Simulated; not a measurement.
## KF, pressure series

The reference is KF in the rock salt structure (space group Fm-3m, No. 225; a = 5.4207 Å).

Cell and atoms are relaxed at each pressure.

Calculations: PBE, no spin-orbit coupling.

```json
[
 {"pressure (GPa)": "-2", "band gap (eV)": "5.56"},
 {"pressure (GPa)": "0", "band gap (eV)": "5.96"},
 {"pressure (GPa)": "0.3", "band gap (eV)": "6.01"},
 {"pressure (GPa)": "0.7", "band gap (eV)": "?"},
 {"pressure (GPa)": "1.5", "band gap (eV)": "6.20"},
 {"pressure (GPa)": "3", "band gap (eV)": "6.40"},
 {"pressure (GPa)": "5", "band gap (eV)": "6.65"},
 {"pressure (GPa)": "7.5", "band gap (eV)": "6.91"},
 {"pressure (GPa)": "10", "band gap (eV)": "7.14"}
]
```

Q: Fit E_g = E₀ + αP + βP² to the rows shown and predict the withheld row.

A: Least squares on the printed values gives E₀ = 5.94 eV, α = 170 meV/GPa, β = -5.1 meV/GPa² (largest residual 0.02 eV); this predicts 6.06 eV, and the run gives 6.08 eV, 0.02 higher.

Load acts through the strain it causes; cell and atoms are relaxed under it. Whether these cells are dynamically stable was not tested. Competing high-pressure phases were not computed.
